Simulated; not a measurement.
ZnGeP2: biaxial strain +0.75 %, plane normal [001], relaxed out of plane

The parent structure is ZnGeP2 in the chalcopyrite structure (space group I-42d, No. 122; a = 5.3740 Å, c = 10.6255 Å). Axes: x, y, z lie along a, b, c of the conventional cell.

One thing is altered: biaxial strain +0.75 %, plane normal [001], relaxed out of plane (Cartesian); in-plane vectors clamped, the third vector and the atoms free.

Level of theory: LDA, spin-orbit coupling left out. k-mesh 9×9×9 (Γ-centred); smearing 0.05 eV (Fermi–Dirac).

The shortest interatomic distance increases by 0.005 Å (2.317 Å → 2.322 Å) and the energy goes up by 0.9 meV/atom. The pressure (mean of the normal stresses, compression positive) decreases by 0.689 GPa (-0.01 GPa → -0.69 GPa) and the band gap drops by 0.018 eV (1.00 eV → 0.99 eV). The gap stays indirect, from Γ to the same conduction-band valley on the M–S line, and the smallest direct gap decreases by 0.10 eV, from 1.18 eV to 1.08 eV. The width of the top valence band increases by 0.05 eV to 1.61 eV and the hole mass becomes 0.096 mₑ out of plane, 0.32 mₑ in plane (at Γ) (base: 0.099 mₑ along c, 0.32 mₑ across (at Γ)). The valence-band top at Γ (three highest levels, from the VBM) becomes 0.00, -0.14, -0.14 eV (base: 0.00, -0.07, -0.07 eV) and the out-of-plane strain amounts to -0.71 %.

Final structure (turned so that z lies along the plane normal):

```yaml
crystal:
  lattice:
    - [5.41426, 0.00000, 0.00000]
    - [0.00000, 5.41426, 0.00000]
    - [2.70713, -2.70713, 5.27527]
  atoms:
    - { symbol: Zn, position: [0.00000, 0.00000, 0.00000] }
    - { symbol: Zn, position: [0.25000, 0.25000, 0.50000] }
    - { symbol: Ge, position: [0.50000, 0.50000, 0.00000] }
    - { symbol: Ge, position: [0.75000, 0.75000, 0.50000] }
    - { symbol: P, position: [0.62500, 0.37589, 0.25000] }
    - { symbol: P, position: [0.37589, 0.12500, 0.75000] }
    - { symbol: P, position: [0.12500, 0.87411, 0.25000] }
    - { symbol: P, position: [0.87411, 0.62500, 0.75000] }
```

Effective masses come from finite differences of ±0.01 Å⁻¹. No phonon test of stability was made.
